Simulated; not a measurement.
## Stishovite (SiO2)

Calculation: PBEsol (PAW).

Numerical settings: plane-wave cutoff 500 eV, 8×8×12 k mesh (along the axes of the cell as run), gaussian smearing 0.02 eV, scalar-relativistic PAW data made under PBE.

Cell (relaxed at this level):

O$_{2}$Si has the tetragonal space group P4₂/mnm (No. 136), the rutile structure, Pearson symbol tP6. Conventional cell: a = b = 4.1947 Å, c = 2.6785 Å, α = β = γ = 90.00°. Si on 2a sees 6 O at 1.766–1.816 Å (octahedral). O on 4f is coordinated by 3 Si at 1.766–1.816 Å (trigonal planar). (Neighbours: up to the widest gap in distance over summed covalent radii, below 1.35, at either atom.)

```yaml
band_gap: 5.35 eV (on the SCF k mesh)
```

The computed numbers hold no vibrational or temperature effects.

Cost on a shared machine: about 50 core-seconds (a rough figure).
